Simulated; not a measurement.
A junction of CsPbBr3 and CsSnBr3 (cubic perovskite type) with the (001) plane, the lattice of CsSnBr3, an extra in-plane strain of -3 %, plain interfaces has a valence offset of +0.97 eV and a conduction offset of -0.10 eV (CsSnBr3 less CsPbBr3; cell of 4/4 layers).

Plane-wave PAW runs of the program at 420 eV without spin–orbit coupling: superlattices relaxed at PBE give the line-up of the potential, and HSE06 the edges of the strained bulks, on coarser meshes and at the points of PBE's edges. Conduction edges are the lowest valleys, and lattices are PBE's, which mostly lie over measured ones. Materials are held in the type named, stable or not.

The perovskites are held untilted by symmetry.

The pair is picked from cases where an offset moves by 0.05 eV or more; larger jumps than 0.2 eV per 1 % of strain, or 0.6 eV, are left out as doubtful line-ups.

Question: How do they change on going to an extra in-plane strain of +3 %, all else kept?

Answer: The valence offset stays within 0.05 eV, at +0.94 eV, and the conduction offset moves by -0.14 eV to -0.24 eV.
